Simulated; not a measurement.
**SiO2: transverse stress against strain**

SiO2 (rutile, P4_2/mnm, 7.657 Å³/atom at rest, c along z) under a strain ε along c (axis z), the other axes held. LDA in a plane-wave DFT program (PAW, default set), 420 eV, 8×8×12 Γ-centred mesh, Fermi-Dirac smearing 0.05 eV; ions are relaxed within the symmetry of each compressed cell, while in the stretched cells they stay at the fractional positions of the cell at rest. Stress is positive for a compressed cell.

Here s stands for strain and y for stress xx.

```csv
strain (%),stress xx (GPa)
-1.20,2.37
-0.60,1.19
0.00,-0.01
0.60,-1.18
1.20,-2.31
3.00,?
```

Fit y against s with a straight line, and predict the withheld value at s = 3.00.

Means: s 0, y 0.012. About the means, the sum of products is -7.0380 and the sum of squares of s is 3.6000; the slope is their ratio. Least squares gives y = 0.012 - 1.9550·s. Residuals (row less fit): 0.012, 0.005, -0.022, -0.019, 0.024; standard error 0.023 (degrees of freedom: 3). The slope gives C13 = 196 ± 1.2 GPa, a blend of the relaxed-ion constant (compressed side) and the fixed-ion one (stretched side); the bar is the fit's scatter alone. At the withheld row, y = 0.012 - 1.9550 × 3.0 = -5.853 GPa. The calculation gives -5.52 GPa, 0.333 GPa above the prediction (4.2 % of the range of y in the table). The row lies outside the fitted rows, so this is an extrapolation. From the scatter of the fitted rows alone, a prediction at this place has a standard error of 0.044 GPa, so the miss is 7.6 times that.

One order more, fitted to all 11 runs of the series, follows each within 0.03, so the miss is a smooth bend of the curve, to which the change from relaxed to fixed ions at zero strain may add. SiO2 is here stishovite, a high-pressure form. Rows are the converged runs of the series near zero and its far end; series whose fitted rows scatter by over a few per cent of the range, as at a crossing or softening among them, aren't shown in this form. Most that stay on the fit to the last digits aren't either.
